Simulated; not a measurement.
# Migration barriers: interstitial O in epsilon TaN, neutral cell

Defect: interstitial O in epsilon TaN, neutral cell. These are PBE, PAW (plane waves to 420 eV) values and carry that method's errors.

Cell of 72 host sites held at the relaxed PBE lattice; a 2×2×2 k-point mesh shifted by half a step along c; Fermi-Dirac width 0.10 eV, spin-restricted; finite-size errors left in. Static, classical nuclei. Spin-orbit coupling is left out. Sites that were not tried may lie lower.

Barriers: single points on a 3×3×3 k-point mesh shifted by half a step along c at the bands' geometries (they differ from the bands' own by up to 0.17 eV, and are uncertain by about as much).

```csv
Route,Start site over the lowest site run (eV),Hop (Å),Forward barrier (eV),Backward barrier (eV),Neighbours at the start,Neighbours at the saddle,Saddle order,"Forward, on the band's own sampling (eV)"
a direct jump of one O atom,0.00,2.26,3.66,3.66,"4 N at 2.39, 2 N at 2.43; 2 Ta at 2.03, 2 Ta at 2.06 Å","2 N at 2.14; 2 Ta at 1.91, 2 Ta at 2.37 Å","not checked, on a symmetry element",3.49
```

Paths come from climbing-image nudged elastic band runs.  A band can be held on a symmetry element, so unchecked saddle points there may be too high.
